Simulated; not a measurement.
The reference is IrO₂ in the rutile structure (space group P4_2/mnm, No. 136; a = 4.4877 Å, c = 3.1615 Å). Axes: x, y, z lie along a, b, c of the conventional cell.

Computed with r2SCAN (plane waves to 500 eV, PAW, no spin-orbit coupling).

Before the change:

```
Property                        Result
-----------------------------  -------
Shortest interatomic distance  1.958 Å
```

Perturbation: strain tensor (xx, yy, zz, yz, xz, xy) = (−2.11, +1.34, −0.79, +1.43, −0.97, −1.24) %; the atoms relax in the strained cell.

### Question
How does this affect the largest internal atomic displacement and shortest interatomic distance?

### Answer
The largest internal atomic displacement amounts to 0.036 Å; the shortest interatomic distance falls by 0.0315 Å to 1.927 Å.

Stability against distortions was not tested. No Hubbard U is applied, and correlation can decide whether such a compound is a metal. All final runs are without spin polarisation.

The program is a quantum-chemistry and plane-wave code.
